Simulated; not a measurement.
Consider InAs in the zinc blende structure (space group F-43m, No. 216; a = 6.1863 Å).

The values are results of PBE (PAW, without spin-orbit coupling), not measurements.

Before the change:

```
Item                  Result
-------------------  -------
Lattice parameter a  6.186 Å
Band gap                zero
```

It is then changed as follows: every As is replaced by N; the structure is relaxed again.

Tabulated Pauling electronegativity and covalent radius: As 2.18, 1.19 Å; N 3.04, 0.71 Å.

Q: How does this affect the lattice parameter a?

A: The lattice parameter a decreases by 1.137 Å (6.186 Å → 5.049 Å).

Q: What does the calculation give for the band gap after the change?

A: The band gap is still zero.

No phonon test of stability was made. The final runs are not spin-polarised. This is not the structure that InN has at room temperature and ambient pressure. A zero or small gap of InN and InAs can be the functional's error rather than a property of the material.
